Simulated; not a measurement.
Start of a relaxation of a one-dimensional BaS body, 8 atoms a period:

```xyz
8
Lattice="14.5000 0.0000 0.0000 0.0000 14.5000 0.0000 0.0000 0.0000 6.1248" Properties=species:S:1:pos:R:3 pbc="T T T"
Ba     5.7188     5.7188     0.0000
S      5.7188     5.7188     3.0624
S      5.7188     8.7812     0.0000
Ba     5.7188     8.7812     3.0624
S      8.7812     5.7188     0.0000
Ba     8.7812     5.7188     3.0624
Ba     8.7812     8.7812     0.0000
S      8.7812     8.7812     3.0624
```

Calculation: PBE (plane waves to 420 eV, PAW). Mesh 1×1×50. No spin polarisation. Periodic along z alone, with about 11 Å of vacuum beside it. A hypothetical model. Fermi–Dirac width 0.02 eV. Atoms and the period are free.

Problem. What does it relax into, and how much energy is released?

Solution. The free energy falls by 0.021 eV a period.

```xyz
8
Lattice="14.5000 0.0000 0.0000 0.0000 14.5000 0.0000 0.0000 0.0000 6.1639" Properties=species:S:1:pos:R:3 pbc="T T T"
Ba     5.7247     5.7247     0.0000
S      5.7520     5.7520     3.0819
S      5.7520     8.7480     0.0000
Ba     5.7247     8.7753     3.0819
S      8.7480     5.7520     0.0000
Ba     8.7753     5.7247     3.0819
Ba     8.7753     8.7753     0.0000
S      8.7480     8.7480     3.0819
```
